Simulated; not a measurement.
Rock-salt NaH, relaxed (plane waves) with several semilocal functionals. Each gives its own volume and its own zone-centre TO phonon frequency:

```csv
level,V0 (Å³/atom),zone-centre TO phonon frequency (cm⁻¹),ln V0,ln ω_TO
LDA,12.894,561.0,2.5568,6.3297
PBEsol,13.753,519.1,2.6213,6.2521
PBE,14.102,493.4,2.6463,6.2013
```

Fit a straight line to ln ω_TO against ln V0. What does it predict for r²SCAN, whose volume is 13.776 Å³/atom?

With x = ln V0 and y = ln ω_TO: means 2.60813 and 6.26103; Σ(Δx Δy) = -0.005922, Σ(Δx²) = 0.004265, so the slope is -1.39. At x = 2.6229 the line gives y = 6.26103 + (-1.39) × (2.6229 − 2.60813) = 6.2405, or 513.1 cm⁻¹. The run with r²SCAN gives 540.7 cm⁻¹, +5.4 % from the line. The rows used scatter about it by up to 0.9 %, while the largest value lies 14 % above the smallest.

The program's density-functional and Hartree–Fock values are scalar-relativistic unless marked +SOC, with PAW data made under PBE.

The program is a first-principles code.
